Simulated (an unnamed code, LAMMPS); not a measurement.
**Si well of 20 atomic layers along [001] in random Si0.7Ge0.3, interfaces one step of a layer**

Cell 16.67 × 16.67 × 60.38 Å, Si660Ge132, 792 atoms. Prepared with LAMMPS with Tersoff's 1989 multicomponent potential (SiCGe.tersoff): minimisation. 

That structure was relaxed on with the unnamed code with PBE, support functions at accuracy medium on the grid of 370 eV. Basis: localised support functions (accuracy medium) on a full density matrix. k-points: zone centre alone; occupations: Fermi-Dirac, 0.010 eV; spin polarisation not allowed. Scalar-relativistic, no spin-orbit coupling.

The cell was held fixed in both steps, under tension at either level (pressure -3.1 GPa with Tersoff, -1.0 GPa with PBE), so only atomic positions could change. After the DFT steps, forces of about 0.02 eV/Å remain on some atoms.

What do these few DFT steps change in the classical structure at this fixed cell?

The energy falls by 0.2 meV an atom over 2 steps; atoms move by 0.009 Å root mean square, 0.03 Å at most.
| quantity | classical minimum | after DFT steps |
|---|---|---|
| 4-fold atoms (%) | 100.0 | 100.0 |
| spread of bond angles (°) | 1.0 | 1.1 |
